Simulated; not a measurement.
**Formation energies nitrides: r2SCAN from PBE**

Each is the energy of the compound less that of its elements in their usual solids (graphite, black P, α-B, solid Br, I and Hg) or diatomic gases, per atom. Values in eV/atom. Rows that turn metallic or change their spin order or moment between the two levels are left out.

Computed with an electronic-structure code (plane waves, PAW), the program's default PAW set, cutoff 420 eV, 500 eV for r2SCAN. The structures are at rest with PBE; other levels are single points on them. Neutral cells; Fermi-Dirac smearing of at most 0.10 eV in the solids, energies taken to zero width. The lattices are those relaxed with PBE, so at other levels the solids can be strained, which adds to the spread. A dispersion term (D3(BJ), or D4 for r2SCAN) was computed beside these levels and is taken off wherever the name lacks it. Static lattices, no vibrational contributions. Spin-orbit coupling is left out. No Hubbard U is applied. Runs with 4f elements can settle in higher electronic states, so these values are less sure. † marks rows with a model cell or a structure that isn't matched here to a measured phase.

```json
[
 {"system": "1. Sc2ZnN (P6₃/mmc) †", "spin state with PBE": "solids without spin", "PBE": "-1.02", "r2SCAN": "-1.15"},
 {"system": "2. CeTaN3 (R3c) †", "spin state with PBE": "no moments", "PBE": "-1.27", "r2SCAN": "-1.52"},
 {"system": "3. LaNbN3 (R3c) †", "spin state with PBE": "solids without spin", "PBE": "-0.94", "r2SCAN": "…"},
 {"system": "4. Mo2GeN (P6₃/mmc) †", "spin state with PBE": "solids without spin", "PBE": "-0.08", "r2SCAN": "-0.08"},
 {"system": "5. AlMo2N (P6₃/mmc) †", "spin state with PBE": "solids without spin", "PBE": "-0.21", "r2SCAN": "-0.27"},
 {"system": "6. Mo2SiN (P6₃/mmc) †", "spin state with PBE": "solids without spin", "PBE": "-0.13", "r2SCAN": "-0.13"},
 {"system": "7. AlN (CsCl type) †", "spin state with PBE": "solids without spin", "PBE": "0.35", "r2SCAN": "0.28"},
 {"system": "8. LiCu3N (anti-perovskite) †", "spin state with PBE": "solids without spin", "PBE": "0.16", "r2SCAN": "0.13"}
]
```

### Question
What does a linear fit of the r2SCAN value to the PBE value predict for the withheld row, and how well does it hold?

### Answer
With x = the PBE value and y = the r2SCAN value, the seven complete rows give Σx = -2.20, Σy = -2.74, Σx² = 2.8688, Σxy = 3.3022. The slope is b = (nΣxy − ΣxΣy)/(nΣx² − (Σx)²) = 1.121 and the intercept a = (Σy − bΣx)/n = -0.039 eV/atom. The fitted rows themselves scatter about the line by 0.05 eV/atom (root mean square; median size 0.05), most for row 7 (-0.07). For row 3, x = -0.94 gives y = -0.039 + (1.121) × (-0.94) = -1.09 eV/atom. The run itself gives -1.17 eV/atom, so the line misses by 0.08 eV/atom.

The program is a quantum-chemistry and plane-wave code.
